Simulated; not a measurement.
The reference is V₂O₅ (space group Pmmn, No. 59; a = 3.5372 Å, b = 11.5145 Å, c = 4.3651 Å; layered, stacked along the Cartesian z axis). Axes: x, y, z lie along a, b, c of the conventional cell.

All numbers come from an electronic-structure code, PBEsol, PAW, cutoff 420 eV, no spin-orbit coupling.

The change: tensor shear ε_xy = +0.57 % (engineering shear γ = 0.0114), atoms relaxed at fixed cell.

Task: Estimate the effect on the stress.

Result: The stress (xx, yy, zz, yz, xz, xy; compression positive) comes out as (0.00, -0.02, 0.00, 0.00, 0.00, -0.48) GPa.

Task: What happens to the largest internal atomic displacement?

Result: The largest internal atomic displacement comes out as 0.017 Å.

Task: What happens to the energy relative to the base?

Result: The energy hardly moves.

The sheared cell carries an imposed strain; the reference cell is relaxed. Stability against distortions was not tested. Starting moments on the base died away, as expected for V⁵⁺ with its empty d shell. All final runs are without spin polarisation. No dispersion term is included in the PBEsol runs.
